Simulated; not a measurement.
The parent structure is NiS2 (space group Pa-3, No. 205; a = 5.519 Å; non-magnetic).

All numbers come from PBEsol, without spin-orbit coupling.

Before the change:

Lattice parameter a: 5.519 Å

It is then changed as follows: cell and atoms relaxed at a pressure of 5 GPa.

**Question.** Estimate the effect on the lattice parameter a.

**Answer.** The lattice parameter a falls by 0.067 Å (5.519 Å → 5.452 Å).

Load acts through the strain it causes; cell and atoms are relaxed under it. Whether these cells are dynamically stable was not tested. Competing high-pressure phases were not computed. Seeded moments were not kept for the base. The base started in Pbca and relaxed to Pa-3 at this level. All final runs are without spin polarisation.
